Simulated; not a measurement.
A periodic cell of Li (bcc) whose third vector is tilted, so that it holds one planar fault; atoms relaxed along the normal.

```
CELL_PARAMETERS angstrom
      3.43550     0.00000     0.00000
      0.00000     4.85853     0.00000
      0.42944     0.60732    14.57558
ATOMIC_POSITIONS crystal
  Li 0.88560 0.88560 0.91522
  Li 0.38560 0.38560 0.91522
  Li 0.98940 0.48940 0.08478
  Li 0.48940 0.98940 0.08478
  Li 0.96859 0.96859 0.25129
  Li 0.46859 0.46859 0.25129
  Li 0.94784 0.44784 0.41725
  Li 0.44784 0.94784 0.41725
  Li 0.92716 0.92716 0.58275
  Li 0.42716 0.42716 0.58275
  Li 0.90641 0.40641 0.74871
  Li 0.40641 0.90641 0.74871
```

k-points: Γ-centred 12×8×3 mesh; occupations: Fermi-Dirac, 0.10 eV; spin polarisation not allowed. No spin-orbit coupling.

By how much is the crystal slipped, and what fault energy does PBE give against the unslipped cell?

On the {110} plane the upper crystal moved by 3/12 of 1/2<111>, a shift of (0.43, 0.61) Å; the fault energy is 38 mJ/m² at the held height of the stack.
